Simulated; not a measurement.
# What x(Al) = 0.75, 8 atoms, Amm2 does to InP

Start from InP in the zinc blende structure (space group F-43m, No. 216; a = 5.960 Å).

The other end (x = 1) is AlP in the zinc blende structure (space group F-43m, No. 216): 20.89 Å³/atom, gap 1.63 eV.

Perturbation: Al replaces 75.0 % of the In, ordered in a cell of 8 atoms (starting symmetry Amm2) and fully relaxed.

Level of theory: PBE, no spin-orbit coupling. k-mesh 8×5×5 (Γ-centred); smearing 0.05 eV (Fermi–Dirac), for the changed cell.

The volume per atom falls by 4.313 Å³, from 26.46 Å³ to 22.14 Å³ and the density drops by 1.58 g/cm³, from 4.58 g/cm³ to 3.00 g/cm³. The band gap rises by 0.99 eV, from 0.44 eV to 1.43 eV and the gap character (in this cell's own zone, which can be folded) becomes indirect, Γ → T (base: direct at Γ). The electron mass goes from 0.037 mₑ (at Γ) to 0.38 mₑ along a, 0.41 mₑ along b, 0.25 mₑ along c (at T) and the valence-band top at Γ (three highest levels, from the VBM) goes from 0.00, 0.00, 0.00 eV to 0.00, -0.15, -0.20 eV. The mixing energy is +19 meV/atom and the deviation of the volume from the linear (Vegard-type) interpolation is -0.6 %. The bowing parameter b of this ordering, from Eg = [1−x] Eg[0] + x Eg[1] − b x [1−x], comes out as -0.5 eV and the mean first-shell distances amounts to In–P 2.527 Å (end compound 2.581 Å), Al–P 2.402 Å (end compound 2.385 Å).

Each cell is one ordered arrangement of few atoms, which overstates ordering effects compared with a random alloy. Effective masses come from finite differences of ±0.01 Å⁻¹. Whether these cells are dynamically stable was not tested. Labels are those of the standard path for the cell's own space group.
